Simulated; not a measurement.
Start from Cs₂AgBiBr₆ (space group Fm-3m, No. 225).

```yaml
crystal:
  lattice:
    - [0.00000, 5.59369, 5.59369]
    - [5.59369, 0.00000, 5.59369]
    - [5.59369, 5.59369, 0.00000]
  atoms:
    - { symbol: Bi, position: [0.00000, 0.00000, 0.00000] }
    - { symbol: Ag, position: [0.50000, 0.50000, 0.50000] }
    - { symbol: Cs, position: [0.25000, 0.25000, 0.25000] }
    - { symbol: Cs, position: [0.75000, 0.75000, 0.75000] }
    - { symbol: Br, position: [0.25391, 0.74609, 0.25391] }
    - { symbol: Br, position: [0.25391, 0.74609, 0.74609] }
    - { symbol: Br, position: [0.74609, 0.25391, 0.74609] }
    - { symbol: Br, position: [0.74609, 0.25391, 0.25391] }
    - { symbol: Br, position: [0.25391, 0.25391, 0.74609] }
    - { symbol: Br, position: [0.74609, 0.74609, 0.25391] }
```

Cartesian axes are those of the cell as printed.

The values are results of PBEsol (plane waves to 420 eV, PAW, no spin-orbit coupling), not measurements.

Direct gaps are the smallest found among coarsely spaced k-points on each cell's band path, not over the whole Brillouin zone.

Base values:

| Property | Result |
|---|---|
| Smallest direct gap | 2.23 eV |

Perturbation: tensor shear ε_xy = +1.60 % (engineering shear γ = 0.0320), atoms relaxed at fixed cell.

Task: Estimate the effect on the smallest direct gap and energy relative to the base.

Result: The smallest direct gap shrinks by 0.04 eV, from 2.23 eV to 2.19 eV; the energy rises by 0.8 meV/atom. Both direct gaps lie at a sampled point halfway along a line to W, so the true minima may be lower and the small gap shift is rough.

Spin-orbit coupling, missing from the scalar runs, can matter with Bi. The sheared cell carries an imposed strain. Whether these cells are dynamically stable was not tested.

The program is a quantum-chemistry and plane-wave code.
